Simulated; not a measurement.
Consider CsSnI₃ in the cubic perovskite structure (space group Pm-3m, No. 221; a = 6.1305 Å). Axes: x, y, z lie along the cube axes.

Computed with PBEsol (PAW; 420 eV plane waves; no spin-orbit coupling).

Base values:

- Valley order = R along ⟨111⟩ 0.10 eV

It is then changed as follows: biaxial strain +2.00 %, plane normal [111], relaxed out of plane (Cartesian); in-plane vectors clamped, the third vector and the atoms free.

Q: How does this affect the in-plane stress?

A: The mean in-plane stress (compression positive) is -0.4 GPa.

Q: What happens to the out-of-plane strain?

A: The out-of-plane strain amounts to -2.48 %.

Q: What happens to the valley order?

A: The valley order (the lowest conduction-band minima on the path, energy above the VBM, named in the base's zone) goes from R along ⟨111⟩ 0.10 eV to R along [111] 0.11 eV.

With I present, leaving out spin-orbit coupling can change the band edges. The levels and masses belong to the bands next to the band gap. Whether these cells are dynamically stable was not tested. Many cubic perovskites are stable only at high temperature; tilts and polar distortions were not tested.
